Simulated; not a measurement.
## How the smallest direct gap on the k points sampled of Ga2O3 (C2/m, No. 12, 10 atoms in the cell; start COD 7249717) moves with the method

No measured value is used here.

```json
[
 {"level (code)": "PBE", "value (eV)": "2.40"},
 {"level (code)": "PBEsol", "value (eV)": "[?]"},
 {"level (code)": "r²SCAN", "value (eV)": "3.06"},
 {"level (code)": "dielectric-dependent PBEsol hybrid", "value (eV)": "4.71"},
 {"level (code)": "HSE06", "value (eV)": "4.19"}
]
```

Question: What belongs in the gaps?

Answer: 
- PBEsol, value (eV): 2.30

Computed values are for a static lattice. Levels without +SOC have no spin–orbit coupling; where heavier elements are present it shifts gaps, mostly down, and can invert bands.  The dielectric-dependent PBEsol hybrid took an exact-exchange fraction of 0.241 (1/ε∞ as computed). Values are at the measured cell. Cutoffs and k meshes differ between the levels. The program's density-functional and Hartree–Fock values are scalar-relativistic unless marked +SOC, with PAW data made under PBE.
